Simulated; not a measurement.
# Slip on {112} along 1/2<111> across bcc crystals

The numbers are results of PBE (plane waves to 420 eV, PAW), not measurements.

Tilted periodic cells with one fault, atoms relaxed along the normal alone, height of the stack held; peaks read from 12 points a line.

Spin-orbit coupling is left out.

```json
[
 {"material": "Ba (bcc), cut in the gap of 2.05 Å", "highest fault energy (J/m²)": "0.14"},
 {"material": "Li (bcc), cut in the gap of 1.40 Å", "highest fault energy (J/m²)": "(withheld)"},
 {"material": "Mo (bcc), cut in the gap of 1.29 Å", "highest fault energy (J/m²)": "(withheld)"},
 {"material": "Ta (bcc), cut in the gap of 1.36 Å", "highest fault energy (J/m²)": "0.84"},
 {"material": "Na (bcc), cut in the gap of 1.71 Å", "highest fault energy (J/m²)": "0.057"}
]
```

**Question.** Some entries are withheld; supply them.

**Answer.** 
- Li (bcc), cut in the gap of 1.40 Å, highest fault energy (J/m²): 0.095
- Mo (bcc), cut in the gap of 1.29 Å, highest fault energy (J/m²): 1.49
